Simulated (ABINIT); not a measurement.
# Worked example: self-consistent single point of Cs (Im-3m, 1 atom in the cell) in ABINIT

Computed with PBE, norm-conserving pseudopotentials (PseudoDojo nc-sr-05 PBE standard) (plane waves; ABINIT).

The input file:

```
# Cs, PseudoDojo nc-sr-05 PBE standard
pp_dirpath "./"
pseudos "Cs.upf"
acell 3*1.0 Angstrom
rprim
        -3.1597500000    3.1597500000    3.1597500000
         3.1597500000   -3.1597500000    3.1597500000
         3.1597500000    3.1597500000   -3.1597500000
natom 1
ntypat 1
znucl 55
typat 1
xred    0.0000000000    0.0000000000    0.0000000000
ecut 25
occopt 3
tsmear 0.00183747
nband 10
kptopt 1
ngkpt 6 6 6
nshiftk 1
shiftk 0 0 0
nstep 50
tolvrs 1.0e-12
prtwf 0
prtden 0
enunit 1
```

Log, with long lists cut:

```
 Symmetries : space group Im -3 m (#229); Bravais cI (body-center cubic)

 -outvars: echo values of preprocessed input variables --------
            acell      1.8897261329E+00  1.8897261329E+00  1.8897261329E+00 Bohr
             ecut      2.50000000E+01 Hartree
           enunit           1
              ixc     -101130
         kptrlatt        6    0    0      0    6    0      0    0    6
          kptrlen      6.20530981E+01
            natom           1
            nband          10
            ngfft          48      48      48
             nkpt          16
            nstep          50
             nsym          48
           ntypat           1
           occopt           3
            rprim     -3.1597500000E+00  3.1597500000E+00  3.1597500000E+00
                       3.1597500000E+00 -3.1597500000E+00  3.1597500000E+00
                       3.1597500000E+00  3.1597500000E+00 -3.1597500000E+00
          spgroup         229
           tolvrs      1.00000000E-12
           tsmear      1.83747000E-03 Hartree
            typat      1
            znucl       55.00000

== DATASET  1 ==================================================================

 Real(R)+Recip(G) space primitive vectors, cartesian coordinates (Bohr,Bohr^-1):
 R(1)= -5.9710621  5.9710621  5.9710621  G(1)=  0.0000000  0.0837372  0.0837372
 R(2)=  5.9710621 -5.9710621  5.9710621  G(2)=  0.0837372  0.0000000  0.0837372
 R(3)=  5.9710621  5.9710621 -5.9710621  G(3)=  0.0837372  0.0837372  0.0000000
 Unit cell volume ucvol=  8.5155904E+02 bohr^3
 Angles (23,13,12)=  1.09471221E+02  1.09471221E+02  1.09471221E+02 degrees

 getcut: wavevector=  0.0000  0.0000  0.0000  ngfft=  48  48  48
         ecut(hartree)=     25.000   => boxcut(ratio)=   2.06202

12 -101130 3 -1 2414                          pspcod,pspxc,lmax,lloc,mmax
     nproj     2     2     2     2

   2.05349718E+02                                ecore*ucvol(ha*bohr**3)

_setup2: Arith. and geom. avg. npw (full set) are    5085.245    5085.223

--- !BeginCycle
solver: {iscf: 7, nstep: 50, nline: 4, wfoptalg: 0, }
tolerances: {tolvrs: 1.00E-12, }
...

     iter   Etot(hartree)      deltaE(h)  residm     vres2
 ETOT  1  -23.372436625078    -2.337E+01 2.214E-02 1.327E+00
 ETOT  2  -23.376293842993    -3.857E-03 6.775E-04 9.414E-02
 ETOT  3  -23.376299356738    -5.514E-06 2.063E-04 7.910E-03
 ETOT  4  -23.376299584828    -2.281E-07 1.113E-04 2.054E-03
 ETOT  5  -23.376299642545    -5.772E-08 5.313E-05 1.351E-04
 ETOT  6  -23.376299647978    -5.433E-09 4.257E-05 7.607E-07
 ETOT  7  -23.376299648035    -5.707E-11 2.732E-05 3.919E-08
 ETOT  8  -23.376299648039    -3.400E-12 2.531E-05 1.897E-09
 ETOT  9  -23.376299648038     8.491E-13 1.774E-05 3.867E-11
 ETOT 10  -23.376299648038     2.132E-14 1.658E-05 3.809E-12
 ETOT 11  -23.376299648037     9.912E-13 1.258E-05 5.232E-14

 At SCF step   11       vres2   =  5.23E-14 < tolvrs=  1.00E-12 =>converged.

 Cartesian components of stress tensor (hartree/bohr^3)
  sigma(1 1)=  4.22806918E-06  sigma(3 2)=  0.00000000E+00
  sigma(2 2)=  4.22806918E-06  sigma(3 1)=  0.00000000E+00
  sigma(3 3)=  4.22806918E-06  sigma(2 1)=  0.00000000E+00

 ----iterations are completed or convergence reached----

 reduced coordinates (array xred) for    1 atoms
       0.000000000000      0.000000000000      0.000000000000
 cartesian forces (eV/Angstrom) at end:
    1     -0.00000000000000    -0.00000000000000    -0.00000000000000
 frms,max,avg= 0.0000000E+00 0.0000000E+00   0.000E+00  0.000E+00  0.000E+00 e/A
 length scales=  1.889726132886  1.889726132886  1.889726132886 bohr
              =  1.000000000000  1.000000000000  1.000000000000 angstroms
 Fermi (or HOMO) energy (eV) =   1.14395   Average Vxc (eV)=  -5.20023
 Eigenvalues (   eV  ) for nkpt=  16  k points:
 kpt#   1, nband= 10, wtk=  0.00463, kpt=  0.0000  0.0000  0.0000 (reduced coord)
 -22.78065   -9.53278   -9.53278   -9.53278   -0.44628    3.57383    3.57383    3.57383
   4.36907    4.36907
 prteigrs : prtvol=0 or 1, do not print more k-points.

--- !EnergyTerms
comment             : Components of total free energy in Hartree
kinetic             :  5.10452613311650E+00
hartree             :  5.25735282834802E+00
xc                  : -6.82942903671297E+00
Ewald energy        : -1.23419377526455E+01
psp_core            :  2.41145601815287E-01
local_psp           : -1.80810229436649E+01
non_local_psp       :  3.27372212417951E+00
internal            : -2.33756430455641E+01
'-kT*entropy'       : -6.56602472736101E-04
total_energy        : -2.33762996480368E+01
total_energy_eV     : -6.36101462949112E+02
band_energy         : -3.76339118921965E+00
...

-Cartesian components of stress tensor (GPa)         [Pressure= -1.2439E-01 GPa]
- sigma(1 1)=  1.24394069E-01  sigma(3 2)=  0.00000000E+00
- sigma(2 2)=  1.24394069E-01  sigma(3 1)=  0.00000000E+00
- sigma(3 3)=  1.24394069E-01  sigma(2 1)=  0.00000000E+00

 Calculation completed.
```

The run converged in 11 iterations.

The starting cell comes from a database of computed structures (which also holds hypothetical and non-ambient phases and stackings), without a prior relaxation at this level. Its lattice was rescaled by a random factor within 2.5 % of one.
